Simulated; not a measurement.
## Al-slab (√7×√7) on GaS (2×2), started at antiparallel, shifted by (1/3,2/3) (with S of the lower layer towards Al of the upper; layers strained to one cell); the local minimum reached from a spacing of 2.9 Å, and another start can end elsewhere

These are PBE+D3(BJ) (plane waves to 420 eV, PAW) values and carry that method's errors. Scalar-relativistic, without spin–orbit coupling. Its k-point mesh 5×5×1, Fermi–Dirac width 0.05 eV. A dipole correction is on.

| Property | Value |
|---|---|
| gap between facing atomic planes | 2.90 Å |
| step of the vacuum level across the stack (top less bottom) | -0.04 eV |
| in-plane strain of Al-slab against the same thin slab relaxed alone | -1.6 % |
| interaction energy of the frozen layers | -25.6 meV/Å² |
| interaction energy without the D3 term at this geometry | +3.6 meV/Å² |
| work functions of the lower and upper faces | 4.16 and 4.12 eV |
| electron and hole barriers of GaS, by shifting the isolated sheet's edges rigidly with the potential inside it | 0.39 and 2.16 eV |
| work function of the free Al-slab face | 4.08 eV |
| electron barrier by the Schottky–Mott rule, from the layers frozen as in the stack | 0.30 eV |

```
CELL_PARAMETERS angstrom
      7.18268     0.00000     0.00000
     -3.59134     6.22039     0.00000
      0.00000     0.00000    32.50300
ATOMIC_POSITIONS crystal
  S  0.33304 0.16667 0.26996
  S  0.33333 0.66667 0.26988
  S  0.83333 0.16637 0.26996
  S  0.83363 0.66696 0.26996
  Ga 0.16666 0.33365 0.30356
  Ga 0.16699 0.83334 0.30356
  Ga 0.66667 0.33333 0.30341
  Ga 0.66635 0.83301 0.30356
  Ga 0.16600 0.33229 0.37897
  Ga 0.16629 0.83400 0.37897
  Ga 0.66667 0.33333 0.37871
  Ga 0.66771 0.83371 0.37897
  S  0.33385 0.16686 0.41304
  S  0.33333 0.66667 0.41329
  S  0.83314 0.16699 0.41304
  S  0.83301 0.66615 0.41304
  Al 0.18969 0.23841 0.50943
  Al 0.33333 0.66667 0.50265
  Al 0.47700 0.09461 0.50902
  Al 0.61761 0.52300 0.50902
  Al 0.76159 0.95128 0.50943
  Al 0.90539 0.38239 0.50902
  Al 0.04872 0.81031 0.50943
  Al 0.00000 0.00000 0.58370
  Al 0.14359 0.42976 0.58234
  Al 0.28617 0.85641 0.58234
  Al 0.42905 0.28640 0.58320
  Al 0.57024 0.71383 0.58234
  Al 0.71360 0.14266 0.58320
  Al 0.85734 0.57095 0.58320
  Al 0.95238 0.19048 0.65681
  Al 0.09524 0.61905 0.65690
  Al 0.23810 0.04762 0.65681
  Al 0.38095 0.47619 0.65690
  Al 0.52381 0.90476 0.65690
  Al 0.66667 0.33333 0.65688
  Al 0.80952 0.76190 0.65681
  Al 0.19048 0.23810 0.73154
  Al 0.33333 0.66667 0.73223
  Al 0.47619 0.09524 0.73165
  Al 0.61905 0.52381 0.73165
  Al 0.76190 0.95238 0.73154
  Al 0.90476 0.38095 0.73165
  Al 0.04762 0.80952 0.73154
```
